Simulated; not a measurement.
The reference is MgB2 (space group P6/mmm, No. 191; a = 3.075 Å, c = 3.525 Å; relaxed with 0.1 eV smearing). Axes: x lies along a and z along c of the hexagonal cell.

Computed with PBE, spin-orbit coupling left out.

Before the change:

- Shortest interatomic distance = 1.776 Å

Now apply this change: the cell is compressed by 3.00 % along x with no lateral relaxation, atoms relaxed at fixed cell.

Problem. How does this affect the shortest interatomic distance, energy relative to the base, largest internal atomic displacement and stress?

Solution. The shortest interatomic distance shrinks by 0.029 Å (1.776 Å → 1.747 Å); the energy goes up by 12 meV/atom; the largest internal atomic displacement is 0.011 Å; the stress (xx, yy, zz, yz, xz, xy; compression positive) amounts to (13.2, 2.4, 1.2, 0.0, 0.0, 0.0) GPa.

The cells carry an imposed strain or load. Whether these cells are dynamically stable was not tested. All final runs are without spin polarisation.
